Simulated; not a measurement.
Base system: Ni3N (space group P6_322, No. 182; a = 4.546 Å, c = 4.240 Å; non-magnetic; a cell from a computed database, its experimental status unchecked). Axes: x lies along a and z along c of the hexagonal cell.

Method: PBEsol (PAW; 420 eV plane waves; no spin-orbit coupling).

Strains are applied to the cell and any free atomic positions relax; under biaxial strain the out-of-plane vector relaxes too.

One change was made to it. Results:

| quantity | base | after |
|---|---|---|
| pressure (mean of the normal stresses, compression positive) | 0.0 GPa | 8.0 GPa |
| shortest interatomic distance | 1.857 Å | 1.843 Å |
| band gap | zero | zero |

### Question
What was done to the base?
A. biaxial strain −3.54 %, plane normal [001], relaxed out of plane
B. tensor shear ε_xy = +1.34 %
C. isotropic strain −1.33 %
D. tensor shear ε_yz = +0.80 %

### Answer
A, biaxial strain −3.54 %, plane normal [001], relaxed out of plane. For comparison, the pressure in the other runs: tensor shear ε_xy = +1.34 % gives 0.1 GPa; tensor shear ε_yz = +0.80 % gives 0.0 GPa; isotropic strain −1.33 % gives 10.3 GPa.

Without a gap, meshes like the base's 12×12×11 leave anisotropic stresses uncertain by several tenths of a GPa, and small strain energies with them. Whether these cells are dynamically stable was not tested. Starting moments died away, wholly or in part, for the base; another magnetic solution may exist. The final runs are not spin-polarised.
